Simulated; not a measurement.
System: AlB2-type AlB2. Method: PBEsol (PAW).

Run with plane-wave cutoff 520 eV, 24×24×18 k mesh (along the axes of the cell as run), Fermi–Dirac smearing 0.05 eV, scalar-relativistic PAW data made under PBE.

Cell (relaxed at this level):

```cif
data_AlB2
_chemical_formula_sum 'Al1 B2'
_space_group_name_H-M_alt 'P 1'
_space_group_IT_number 1
_cell_length_a 2.99726
_cell_length_b 2.99726
_cell_length_c 3.26587
_cell_angle_alpha 90.000
_cell_angle_beta 90.000
_cell_angle_gamma 120.000
loop_
_space_group_symop_operation_xyz
  'x, y, z'
loop_
_atom_site_label
_atom_site_type_symbol
_atom_site_fract_x
_atom_site_fract_y
_atom_site_fract_z
_atom_site_occupancy
Al1 Al 0.00000 0.00000 0.00000 1
B1 B 0.33333 0.66667 0.50000 1
B2 B 0.66667 0.33333 0.50000 1
```

Problem. What does this level give for the bulk modulus B0 and pressure derivative B′ of the bulk modulus?

Solution. 
* **bulk modulus B0**: 184 GPa
* **pressure derivative B′ of the bulk modulus**: 3.9

The run finds no gap.

Measured, for comparison: bulk modulus 170 ± 1 GPa (300 K, no zero-point or thermal correction, Al-deficient sample, Al0.89B2; as tabulated in Loa et al. (2002), arXiv:cond-mat/0206051). Computed (rounded) less measured: bulk modulus +8 %. A static lattice is as a rule a little smaller and stiffer than an uncorrected measurement, which can account for part of this.

Note: the bulk modulus comes from volumes at which shape and atoms were relaxed.

Computed values are for the static lattice.

Cost on a shared machine: very roughly 4 core-minutes.
